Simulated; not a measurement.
We look at the energy of the free Ru(0001) sheet (cell A) over Ru (hcp, P6₃/mmc). Reaction: 2 Ru (hcp) → cell A. Negative: the products are lower in energy. The value is per atom of the right-hand side.

Cell A: a sheet of composition Ru2 laid out as a (0001) plane of Ru (hcp, P6₃/mmc), 2 atoms, hexagonal cell of 2.72 Å (6.4 Å²), symmetry P-3m1 within 0.02 Å, 2.0 Å thick under 16 Å of vacuum, in-plane vectors held at the crystal's; planes from bottom to top: Ru × 2; all atoms within 0.5 Å of the crystal's sites, in a cell too small to show a reconstruction; a model cell; spin state with PBE: run without spin, k-point mesh 20×20×1.
```
Ru
1.0
    2.72180     0.00000     0.00000
    1.36090     2.35714     0.00000
    0.00000     0.00000    18.15538
Ru
2
Direct
  0.66667   0.66667   0.44513
  0.00000   0.00000   0.55487
```

Reference: Ru (hcp, P6₃/mmc), 2 atoms in the cell, the relaxed perfect crystal repeated, atoms not moved again; spin state with PBE: run without spin, k-point mesh 20×20×11 on the run's own vectors.

Plane-wave PAW calculations with the program, its PAW set soft_1, cutoff 420 eV, 500 eV for r2SCAN. The structures are at rest with PBE, within the held lattices; other levels are single points on them. Neutral cells; Fermi-Dirac smearing of at most 0.10 eV in the solids, energies taken to zero width. The lattices are those relaxed with PBE or held as stated, so at other levels the solids can be strained, which adds to the spread. A dispersion term (D3(BJ), or D4 for r2SCAN) was computed beside these levels and is taken off wherever the name lacks it. Space groups of crystals are read within 0.01 Å. Nuclei at rest; no vibrational terms. Cell A has symmetry P-3m1 within 0.02 Å and got no random move, so less symmetric positions, which may lie lower, weren't tried.

What value does PBE give?

1019 meV/atom, for 2 Ru (hcp) → cell A.

What do the other levels give, and how wide is the spread?


```csv
Level,value (meV/atom),less PBE
r2SCAN,1101,82
```

The levels shown span 82 meV/atom, from PBE (1019) to r2SCAN (1101).
